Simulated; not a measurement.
The starting structures come from a database of crystals and need not be the phases stable at ambient conditions.

 Where the default PAW files enter, the runs use the earlier of the program's two default sets.

Data:

```xyz
4
Lattice="4.0024 0.0000 0.0000 0.0000 6.5778 0.0000 2.0012 0.0000 3.4662" Properties=species:S:1:pos:R:3 pbc="T T T"
Al     2.0012     6.5733     1.1554
Al     4.0024     3.2844     2.3108
As     2.0012     4.1090     1.1554
As     4.0024     0.8201     2.3108
```

Space group of this cell: P6_3mc, wurtzite. The cell is taken as given.

These are PBEsol (plane waves, PAW) values and carry that method's errors.

The current runs along the normal of the first two printed vectors; no spin-orbit coupling. Scaled by the factor s: both lengths across the current (ions clamped). Meshes 10×6×10 and 8×6 across the current in all rows.

```
s     mean pressure (GPa)  slowest mid-gap decay constant κ (1/Å)
----  -------------------  --------------------------------------
0.98                  3.3                                   0.133
1.00                  0.1                                   0.117
1.02                 -2.5                                       ?
```

Take the slope of the slowest mid-gap decay constant κ against ln s from the two given rows, extrapolate to s = 1.02, and say what the run there gives.

Slope = (0.133 − 0.117) / ln 0.98 = -0.792 1/Å. The line gives 0.117 + (-0.792) × ln 1.02 = 0.101 1/Å. The run gives 0.100 1/Å, 0.001 1/Å under the line, 8 % of the predicted step.
